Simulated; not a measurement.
zinc blende MgTe, (111) cell, strained to InSb (MgTe held in this type, which need not be the stable form; held in plane at the lattice of InSb): strain +1.94 and +1.94 % in plane, -1.53 % along the normal after relaxing.

```xyz
6
Lattice="4.6925 0.0000 0.0000 -2.3462 4.0638 0.0000 0.0000 0.0000 11.1032" Properties=species:S:1:pos:R:3 pbc="T T T"
Mg     0.0000     0.0000    -0.0232
Te     0.0000     0.0000     2.7990
Mg     0.0000     2.7092     3.6778
Te     0.0000     2.7092     6.5001
Mg     2.3462     1.3546     7.3789
Te     2.3462     1.3546    10.2012
```

Methods: PBE (plane waves to 420 eV, PAW); PBE with spin-orbit coupling (plane waves to 420 eV, PAW); HSE06 (plane waves to 420 eV, PAW); HSE06 with spin-orbit coupling (plane waves to 420 eV, PAW). Geometries and values that name no level are of the first. Values not marked SOC have no spin–orbit coupling. Its k-point mesh 9×9×3, Fermi–Dirac width 0.01 eV. HSE06 ran on meshes of its own (6×6×2); its edges and gaps are taken over the mesh and over extra points off it, mostly where PBE has its edges.

All levels ran on one geometry.

```csv
level,mesh,gap (eV),valence edge over the mean potential (eV),conduction edge (eV)
PBE,9×9×3,2.09,-0.42,1.67
HSE06,6×6×2,2.92,-0.94,1.97
PBE+SOC,9×9×3,1.88,-0.20,1.68
HSE06+SOC,6×6×2,2.69,-0.71,1.98
```
